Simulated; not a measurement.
Starting structure for a constructed model of the (111) surface of germanium, (√3x√3)R30° Ge adatom at T4 (bottom of the slab: 3 H on 3 bottom sites).

```
CELL_PARAMETERS angstrom
      6.10940     3.52727     0.00000
     -6.10940     3.52727     0.00000
      0.00000     0.00000    30.50000
ATOMIC_POSITIONS crystal
  Ge 0.00000 0.00000 0.32120
  Ge 0.33333 0.66667 0.32120
  Ge 0.66667 0.33333 0.32120
  Ge 0.00000 0.66667 0.34846
  Ge 0.33333 0.33333 0.34846
  Ge 0.66667 0.00000 0.34846
  Ge 0.00000 0.66667 0.43024
  Ge 0.33333 0.33333 0.43024
  Ge 0.66667 0.00000 0.43024
  Ge 0.00000 0.33333 0.45750
  Ge 0.33333 0.00000 0.45750
  Ge 0.66667 0.66667 0.45750
  Ge 0.00000 0.33333 0.53927
  Ge 0.33333 0.00000 0.53927
  Ge 0.66667 0.66667 0.53927
  Ge 0.00000 0.00000 0.56653
  Ge 0.33333 0.66667 0.56653
  Ge 0.66667 0.33333 0.56653
  Ge 0.00000 0.00000 0.64831
  Ge 0.33333 0.66667 0.64831
  Ge 0.66667 0.33333 0.64831
  Ge 0.00000 0.66667 0.67556
  Ge 0.33333 0.33333 0.67556
  Ge 0.66667 0.00000 0.67556
  H  0.00000 0.00000 0.26973
  H  0.33333 0.66667 0.26973
  H  0.66667 0.33333 0.26973
  Ge 0.00000 0.00000 0.73027
```

Calculation: PBE (plane waves to 420 eV, PAW).

Model: 28-atom slab, 14.0 Å thick at the start with caps and adatoms, 5x5x1 mesh, Fermi-Dirac 0.025 eV, dipole correction, 6 atoms held, the rest relaxed; symmetry of the start imposed; spin-polarised, no spin-orbit, no U. Held atoms (counted from 1): 1, 2, 3, 4, 5, 6.

### Question
Which atoms move most when this structure relaxes, how far, and what energy is gained?

### Answer
the energy falls by 0.67 eV. In PBE it is, or lies within 0.01 eV a 1x1 cell of, the lowest of the 2 structures of its composition computed so far; subsurface sites and larger cells were not tried. Moves over a fifth of the largest (Å, atoms counted from 1):

| atom | Δx | Δy | Δz |
|---|---|---|---|
| Ge19 | 0.00 | 0.00 | -0.42 |
| Ge16 | 0.00 | 0.00 | -0.36 |
| Ge22 | -0.17 | 0.10 | 0.03 |
| Ge23 | 0.00 | -0.20 | 0.03 |
| Ge24 | 0.17 | 0.10 | 0.03 |
| Ge20 | 0.00 | 0.00 | 0.19 |
| Ge21 | 0.00 | 0.00 | 0.19 |
| Ge17 | 0.00 | 0.00 | 0.12 |
| Ge18 | 0.00 | 0.00 | 0.12 |

Path of the relaxation:

```csv
step,E − E_final (eV),largest force component (eV/Å)
1,0.670,2.168
2,0.200,0.627
3,0.034,0.383
4,0.003,0.191
5,0.000,0.025
6,0.000,0.006
```
